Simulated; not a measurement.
A computed series for YP: response to strain

The parent structure is YP in the rock salt structure (space group Fm-3m, No. 225).

```
CELL_PARAMETERS angstrom
      0.00000     2.84151     2.84151
      2.84151     0.00000     2.84151
      2.84151     2.84151     0.00000
ATOMIC_POSITIONS crystal
  Y  0.00000 0.00000 0.00000
  P  0.50000 0.50000 0.50000
```

Cartesian axes are those of the cell as printed.

Strains are applied to the cell and any free atomic positions relax; under biaxial strain the out-of-plane vector relaxes too; under stress the whole cell relaxes.

The values are results of r2SCAN/PAW, spin-orbit coupling left out, not measurements.

Notes on the quantities. energy relative to the base: free energy F; pressure: mean of the normal stresses, compression positive.

```csv
change,energy relative to the base,pressure,space group,shortest interatomic distance
base,0 meV/atom,0.0 GPa,Fm-3m (No. 225),2.842 Å
"biaxial strain −0.92 %, plane normal [001], relaxed out of plane",+2.9 meV/atom,1.5 GPa,I4/mmm (No. 139),2.815 Å
"biaxial strain +0.56 %, plane normal [001], relaxed out of plane",+1.0 meV/atom,-0.8 GPa,I4/mmm (No. 139),2.837 Å
"biaxial strain +2.08 %, plane normal [110], relaxed out of plane",+11 meV/atom,-2.5 GPa,Immm (No. 71),2.855 Å
isotropic strain −3.80 %,+93 meV/atom,13.0 GPa,Fm-3m (No. 225),2.734 Å
uniaxial strain ε_xx = +1.48 %,+3.1 meV/atom,-1.2 GPa,I4/mmm (No. 139),2.842 Å
uniaxial strain ε_yy = +1.08 %,+1.6 meV/atom,-0.9 GPa,I4/mmm (No. 139),2.842 Å
tensor shear ε_yz = −1.55 %,?,0.0 GPa,Immm (No. 71),2.842 Å
"uniaxial stress, 0.5 GPa compression along x",+0.1 meV/atom,–,I4/mmm (No. 139),2.835 Å
"uniaxial stress, 2 GPa compression along z",+1.3 meV/atom,–,I4/mmm (No. 139),2.814 Å
```

Task: Some entries are withheld; estimate them.

Result: 
- tensor shear ε_yz = −1.55 %, energy relative to the base: +3.6 meV/atom

A biaxial case was relaxed in a doubled cell and then solved in the primitive one. Without a gap, meshes like the base's 14×14×14 leave anisotropic stresses uncertain by several tenths of a GPa, and small strain energies with them. Stability under load was not tested beyond the relaxation. All final runs are without spin polarisation.
